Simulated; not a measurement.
**Worked example: self-consistent single point of a (001) slab of Os (cut from a parent of space group no. 194; 4 atoms in the cell) in the unnamed code**

Level of theory: PBE, PAW files (plane waves; the unnamed code).

This input was run:

Unnamed-code input:
```yaml
crystal:
  lattice:
    - [2.75268400, 0.00000000, 0.00000000]
    - [-1.37634200, 2.38389400, 0.00000000]
    - [0.00000000, 0.00000000, 16.57100000]
  atoms:
    - { symbol: Os, position: [0.00000000, 0.00000000, 0.69826800] }
    - { symbol: Os, position: [0.00000000, 0.00000000, 0.43391500] }
    - { symbol: Os, position: [0.33333300, 0.66666700, 0.30173200] }
    - { symbol: Os, position: [0.66666700, 0.33333300, 0.56609100] }
basis:
  ecutwfc: 420.0 eV
kpoints:
  mp_grid:
    grid: [9, 9, 1]
hamiltonian:
  xc: pbe
  pseudopotentials:
    paw: { folder: ./paw }
    kind: paw
scf:
  occupations:
    method: methfessel_paxton
    width: 0.136 eV
output:
  forces: true
  eigenvalues: true
  stress: true
```

Output (repeated stretches shortened):

```
WARN the atoms were moved onto the symmetric positions of the space group found under crystal.symmetry.tolerance 1.0e-5 (fractional …
WARN dft: RAYON_NUM_THREADS=1 ignored (pool sized by the plan → 1); use --threads N
Pseudopotentials: kind: paw
Pseudopotential: Os, paw, valence charge 16
Crystal: 4 atoms, lattice volume = 108.741 Å³
Basis set: ecut = 420 eV, 2101 PW (Γ), exchange–correlation on 40×40×240 points (8 copies of the dense FFT grid, shifted against one another)
Bands: 39, of which v1, the nominal top of the filled ones, is band 32 counted from 1 (31 counted from 0)
Symmetry: 6 space group operations
Space group: P3m1 (ITA 156), of the structure as read, at distance tolerance 4.8e-5 Å
k-points: 12 of 81 (time reversal used)
Initial density: superposition of atomic densities (neutral atoms: chi_scale 0, normalization atom)
Initial wavefunctions: pseudopotential atomic-orbital guess
Eigensolver: davidson
Functional: x = pbe(κ = 0.804, μ = 0.2195149727645171), c = pbe(β = 0.06672455060314922)
SCF iter   1: F=—  HF=-45541.873365 eV  |F-HF|=—  |Δ(HF+E_count)|=         —  Δρ=4.38e-2  dr2=4.19e0  ethr=3.10e-3  ⟨swp⟩=7.2  Hψ=2012  notcnv=0
all-band conjugate gradients solve this SCF's bands
preconditioner: auto → LDOS
SCF iter   2: F=—  HF=-45541.731519 eV  |F-HF|=—  |Δ(HF+E_count)|=   1.42e-1  S|Δr|=    0.00e0  Δρ=3.73e-2  dr2=2.77e0  ethr=3.10e-3  ⟨swp⟩=3.3  Hψ=1238  notcnv=0  defer=14
SCF iter   3: F=—  HF=-45540.985693 eV  |F-HF|=—  |Δ(HF+E_count)|=   7.46e-1  S|Δr|=    0.00e0  Δρ=7.28e-3  dr2=1.85e-1  ethr=3.10e-3  ⟨swp⟩=3.1  Hψ=1022  notcnv=0  defer=14
SCF iter   4: F=—  HF=-45540.955291 eV  |F-HF|=—  |Δ(HF+E_count)|=   3.04e-2  S|Δr|=    0.00e0  Δρ=2.95e-3  dr2=2.31e-2  ethr=2.89e-4  ⟨swp⟩=2.7  Hψ=891  notcnv=0  defer=12
SCF iter   5: F=—  HF=-45540.952636 eV  |F-HF|=—  |Δ(HF+E_count)|=   2.65e-3  S|Δr|=    0.00e0  Δρ=9.24e-4  dr2=1.65e-3  ethr=3.60e-5  ⟨swp⟩=2.5  Hψ=709  notcnv=0  defer=12
SCF iter   6: F=—  HF=-45540.953128 eV  |F-HF|=—  |Δ(HF+E_count)|=   4.92e-4  S|Δr|=    0.00e0  Δρ=3.77e-4  dr2=3.12e-4  ethr=2.58e-6  ⟨swp⟩=2.2  Hψ=621  notcnv=0  defer=12
SCF iter   7: F=—  HF=-45540.953157 eV  |F-HF|=—  |Δ(HF+E_count)|=   2.87e-5  S|Δr|=    0.00e0  Δρ=8.17e-5  dr2=7.95e-6  ethr=4.87e-7  ⟨swp⟩=2.0  Hψ=651  notcnv=0  defer=12
SCF iter   8: F=—  HF=-45540.953166 eV  |F-HF|=—  |Δ(HF+E_count)|=   8.86e-6  S|Δr|=    0.00e0  Δρ=2.93e-5  dr2=1.31e-6  ethr=1.24e-8  ⟨swp⟩=2.9  Hψ=838  notcnv=0  defer=12
SCF iter   9: F=—  HF=-45540.953166 eV  |F-HF|=—  |Δ(HF+E_count)|=   2.47e-7  S|Δr|=    0.00e0  Δρ=9.56e-6  dr2=1.42e-7  ethr=2.04e-9  ⟨swp⟩=2.2  Hψ=703  notcnv=0  defer=12
SCF iter  10: F=-45540.953166 eV  HF=-45540.953166 eV  |F-HF|=9.23e-9  |Δ(HF+E_count)|=   1.55e-8  S|Δr|=    0.00e0  Δρ=2.96e-6  dr2=1.39e-8  ethr=1.56e-10  ⟨swp⟩=11.0  Hψ=2111  notcnv=0
SCF 1 converged in 10 iterations: F = -45540.953166 eV  dr2 = 1.39e-8
SCF converged after 10 iterations
Stability not checked (fill_not_monotonic)
Free energy (F): -45540.953166 eV
Harris-Foulkes:  -45540.953166 eV  (|F-HF|=9.23e-9)
Internal energy: -45540.954267 eV  (E = F + TS)
E sigma→0 (E₀):  -45540.953441 eV
Entropy (-TS):   0.001101 eV (0.275 meV/atom)
Fermi energy:    10.800929 eV
--- Per-component energies (eV) ---
  E_band       = -1208.938624
  E_kinetic    = 1955.293194
  E_local      = -39936.366672  (includes V_loc(G=0)·N_el)
  E_nonlocal   = 785.765117
  E_hartree    = 18980.545577
  E_xc         = -929.381244
  E_vxc        = -976.681333  (∫ρ·V_xc dr)
  E_paw        = -36187.989845  (= ΣΔE_a)
  E_vpaw       = -998.039410  (= ΣTr[D̂ρ^β])
  E_aug_tail   = 0.001771  (compensation charges beyond the density's cutoff)
  E_ewald      = 9791.177835
  E_smearing   = 0.001101  (= −TS)
  E_closure    = -0.000000  (closes the sum)
  Σ components = -45540.953166   (vs F -45540.953166, Δ=0.00e0)
--- Forces (eV/Å), atoms counted from 1 ---
  atom   1  Os    -0.00000000    -0.00000000    -1.25684331
  atom   2  Os    -0.00000000    -0.00000000    -0.44005316
  atom   3  Os     0.00000000     0.00000000     0.58038910
  atom   4  Os     0.00000000     0.00000000     1.11652849
  max |Σ_I F_I| component: 2.11e-5 eV/Å
--- Stress (GPa, compression-positive) ---
       -9.130257       0.000000       0.000000
        0.000000      -9.130257      -0.000000
        0.000000      -0.000000      -6.379519
  P = ⅓ Tr σ = -8.2133 GPa (-82.133 kbar)
  The stress holds the Pulay correction. Without it, at fixed plane waves, as pw.x and ABINIT print it: P = -8.2674 GPa
--- Band table (eV; the first three rows and the last of 12) ---
  k-point 0: bands = ["-75.8493", "-75.7901", "-75.4134", "-75.3686", "-35.5795", "-35.1710", "-34.8773", "-34.8773", "-34.7922", "-34.7922", "-34.7434", "-34.6151", "-34.3694", "-34.3694", "-34.3360", "-34.3360", "0.6909", "2.2319", "3.4954", [...]
  k-point 1: bands = ["-75.8420", "-75.7849", "-75.4075", "-75.3627", "-35.5518", "-35.1800", "-34.9426", "-34.9011", "-34.8979", "-34.8093", "-34.7147", "-34.6244", "-34.4469", "-34.4134", "-34.3883", "-34.3549", "1.1621", "2.6842", "3.9469", [...]
  k-point 2: bands = ["-75.8230", "-75.7719", "-75.3925", "-75.3477", "-35.4843", "-35.2745", "-35.1203", "-35.0186", "-34.9601", "-34.8533", "-34.7149", "-34.6626", "-34.6296", "-34.5809", "-34.4358", "-34.4024", "2.3570", "3.6827", "4.7909", [...]
  k-point 11: bands = ["-75.7752", "-75.7428", "-75.3564", "-75.3115", "-35.4490", "-35.4199", "-35.4120", "-35.2635", "-35.1118", "-35.1097", "-34.8361", "-34.8059", "-34.7710", "-34.7525", "-34.7067", "-34.6516", "5.1221", "5.3142", "5.4681", [...]
```

The run converged in 10 iterations.

The starting cell was generated: these elements placed on a structure prototype, without a prior relaxation; its close-packed layers are stacked ABAC (double hcp, also space group no. 194), not ABAB as in osmium's stable hcp phase. The slab is cut from that crystal, and its faces are unrelaxed. Its lattice was rescaled in the plane by a random factor within 2.5 % of one. Spin-orbit coupling is off. Spin polarisation is off. The two faces of this cut differ, and no dipole correction was used. Forces in this geometry exceed 1 eV/Å.
